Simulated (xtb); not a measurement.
xtb 6.7.1, GFN2-xTB: Ta(NH)(NEt2)3 (CC[N](CC)[Ta](=[NH])([N](CC)CC)[N](CC)CC), 48 atoms. The geometry is a generated start, not checked to be a minimum at this level.

```
Quantity                  Result
-----------------  -------------
run flags                 --grad
method                  GFN2-xTB
--acc                1 (default)
--etemp (K)        300 (default)
basis functions              105
valence electrons            104
```

Charge 0 and multiplicity 1 are set for this test and not shown to be the ground state.

One run each on 1 thread. Values of broydamp tried: 0.02, 0.05, 0.1, 0.2, 0.4 (default), 0.6, 0.8, 1.

Task: Predict the course of the SCC iterations along this series.

Result: Fewest SCC iterations, within one of each other: 0.2 with 15, 0.4 (default) with 15, 0.6 with 16, 0.8 with 16. The count rises to 23 at 0.02. All converge to one solution.

```tsv
broydamp	SCC iterations	end
0.02	23	same solution
0.05	20	same solution
0.1	18	same solution
0.2	15	same solution
0.4 (default)	15	same solution
0.6	16	same solution
0.8	16	same solution
1	17	same solution
```
